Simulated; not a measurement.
CaO in the rock salt type, held in plane at the (001) lattices named and relaxed along the normal. Left out are strains over 5 % and unequal in-plane strains.

Methods: PBE (plane waves to 420 eV, PAW); r2SCAN (plane waves to 500 eV, PAW); PBE with spin-orbit coupling (plane waves to 420 eV, PAW); HSE06 (plane waves to 420 eV, PAW); HSE06 with spin-orbit coupling (plane waves to 420 eV, PAW). Geometries and values that name no level are of the first. Values not marked SOC have no spin–orbit coupling; PBE gaps are too small against experiment. HSE06 ran on meshes of its own (6×6×4, 5×5×4); its edges and gaps are taken over the mesh and over extra points off it, mostly where PBE has its edges.

```json
[
 {"in-plane lattice of": "CdO -2 %", "in-plane strain (%)": "-3.290", "strain along the normal (%)": "2.04"},
 {"in-plane lattice of": "CaO -3 %", "in-plane strain (%)": "-3.000", "strain along the normal (%)": "1.85"},
 {"in-plane lattice of": "NaF", "in-plane strain (%)": "-2.710", "strain along the normal (%)": "1.65"},
 {"in-plane lattice of": "ZrC", "in-plane strain (%)": "-2.530", "strain along the normal (%)": "1.53"},
 {"in-plane lattice of": "LuN", "in-plane strain (%)": "-1.440", "strain along the normal (%)": "0.84"},
 {"in-plane lattice of": "CdO", "in-plane strain (%)": "-1.320", "strain along the normal (%)": "0.77"},
 {"in-plane lattice of": "CaO -1 %", "in-plane strain (%)": "-1.000", "strain along the normal (%)": "0.58"},
 {"in-plane lattice of": "CdO +1 %", "in-plane strain (%)": "-0.3300", "strain along the normal (%)": "0.18"},
 {"in-plane lattice of": "CdO +2 %", "in-plane strain (%)": "0.6500", "strain along the normal (%)": "withheld"},
 {"in-plane lattice of": "YN", "in-plane strain (%)": "1.550", "strain along the normal (%)": "-0.88"},
 {"in-plane lattice of": "CaO +3 %", "in-plane strain (%)": "3.000", "strain along the normal (%)": "-1.60"}
]
```

Task: Fit y = a + b x to the rows shown by least squares, with x the second column and y the third, and predict the withheld row.

Result: The fit gives a = 0.051 and b = -0.583, with a root-mean-square miss of 0.055 on the rows shown. At x = 0.6500 it predicts -0.33; the run gives -0.39, a miss of +0.06.
